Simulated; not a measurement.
Band gap of CaBr₂ (Pnnm, No. 58) at several levels of theory

No measured value is used here.

```csv
level (code),value (eV),cell (Å³/atom)
LDA,4.27,30.03
PBEsol,4.51,31.90
r²SCAN+rVV10,5.09,32.12
HSE06,5.93,33.02
PBE0,6.63,33.02
```

Computed values are for a static lattice. Levels without +SOC have no spin–orbit coupling; where heavier elements are present it shifts gaps, mostly down, and can invert bands.  LDA, PBEsol, r²SCAN+rVV10, HSE06, PBE0: the gap is read on the k mesh or supercell of the run alone and can be too large. Values are at the level's own relaxed cell; HSE06 at the r²SCAN cell; PBE0 at the r²SCAN cell. K meshes differ between the levels. The program's density-functional and Hartree–Fock values are scalar-relativistic unless marked +SOC, with PAW data made under PBE.

The program is a quantum-chemistry and plane-wave code.
